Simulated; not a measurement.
The parent structure is BaTiO3 (space group P4mm, No. 99; a = 3.9722 Å, c = 4.1130 Å).

Computed with DFT with r2SCAN, PAW potentials and a 500 eV plane-wave cutoff, without spin-orbit coupling.

Carriers are added at fixed cell with a uniform background; the Fermi–Dirac width is that of 300 K.

One change was made to it. Results:

The largest internal atomic displacement amounts to 0.043 Å; the Fermi level relative to the doped band's edge (positive inside the band; to 0.05 eV) comes out as +0.45 eV; the gap between the host's bands goes up by 0.49 eV, from 2.23 eV to 2.72 eV; the gap character stays indirect, A → Γ.

Task: Name the change that was made.
A) electrons 2.0×10^22 cm⁻³
B) holes 2.0×10^21 cm⁻³
C) holes 2.0×10^22 cm⁻³
D) electrons 2.0×10^21 cm⁻³
E) holes 3.0×10^21 cm⁻³

Result: C, holes 2.0×10^22 cm⁻³. For comparison, the Fermi level from band edge in the other runs: holes 3.0×10^21 cm⁻³ gives +0.25 eV; electrons 2.0×10^21 cm⁻³ gives +0.35 eV; electrons 2.0×10^22 cm⁻³ gives +1.10 eV; holes 2.0×10^21 cm⁻³ gives +0.20 eV.

Charged cell with a jellium background: band edges are those of the host's band count, and energies are not comparable with the neutral cell. Each relaxation kept the symmetry of its starting cell; stability was not tested. No spin polarisation for BaTiO3. k-point labels follow each cell's own Brillouin zone.
